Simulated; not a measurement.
## TiC: energy against strain

TiC (rock salt, Fm-3m, 10.170 Å³/atom at rest) under an equal strain ε in the (111) plane with the normal axis free, as in a coherent film. PBE in a plane-wave DFT program (PAW, default set), 420 eV, 23×23×23 Γ-centred mesh, Fermi-Dirac smearing 0.10 eV; ions are relaxed within the symmetry of each cell.

Here s stands for strain and y for E less E0.

| strain (%) | E less E0 (meV/atom) |
|---|---|
| -1.25 | 5.41 |
| -0.83 | 2.35 |
| -0.42 | 0.59 |
| 0.00 | 0.00 |
| 0.42 | 0.61 |
| 0.83 | 2.31 |
| 1.25 | 5.19 |
| 2.50 | ? |

Fit y of the 7 rows that show it with a parabola. Least squares gives y = -0.001 - 0.0617·s + 3.3913·s². Residuals (row less fit): 0.035, -0.036, -0.033, 0.001, 0.039, 0.026, -0.031; standard error 0.041 (degrees of freedom: 4). Twice the quadratic coefficient over the volume, 2 × 3.3913 meV × 10⁴ × 0.1602 / 10.170 Å³, is twice the biaxial elastic modulus of this plane = 1069 ± 8 GPa.

### Question
What does the fit predict for y at s = 2.50, and how far is the calculated value from it?

### Answer
y = -0.001 - 0.0617 × 2.50 + 3.3913 × 2.50² = 21.040 meV/atom. The calculation gives 20.13 meV/atom, 0.910 meV/atom below the prediction (4.5 % of the range of y in the table). The row lies outside the fitted rows, so this is an extrapolation. From the scatter of the fitted rows alone, a prediction at this place has a standard error of 0.157 meV/atom, so the miss is 5.8 times that.

One order more, fitted to all 13 runs of the series, follows each within 0.01, so the miss is the next term of a smooth law. In a metal these values are sensitive to mesh and smearing; energies are taken to zero smearing, stresses follow the free energy. Rows are the converged runs of the series near zero and its far end; series whose fitted rows scatter by over a few per cent of the range, as at a crossing or softening among them, aren't shown in this form. Most that stay on the fit to the last digits aren't either.
